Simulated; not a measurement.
## Response to strain in BAs

The reference is BAs in the zinc blende structure (space group F-43m, No. 216).

```
CELL_PARAMETERS angstrom
      0.00000     2.36609     2.36609
      2.36609     0.00000     2.36609
      2.36609     2.36609     0.00000
ATOMIC_POSITIONS crystal
  B  0.00000 0.00000 0.00000
  As 0.25000 0.25000 0.25000
```

Cartesian axes are those of the cell as printed.

Strains are applied to the cell and any free atomic positions relax.

Computed with plane-wave PAW DFT at the LDA level (unnamed code 420 eV), scalar-relativistic without spin-orbit coupling.

Candidates:
(a) uniaxial strain ε_zz = −3.00 %
(b) uniaxial strain ε_zz = −0.50 %
(c) uniaxial strain ε_zz = +1.50 %

Notes on the quantities. energy relative to the base: free energy F.

Task: Order them by energy relative to the base, highest first.

Result: (a) uniaxial strain ε_zz = −3.00 % (+11 meV/atom), (c) uniaxial strain ε_zz = +1.50 % (+2.7 meV/atom), (b) uniaxial strain ε_zz = −0.50 % (+0.3 meV/atom)

No phonon test of stability was made.
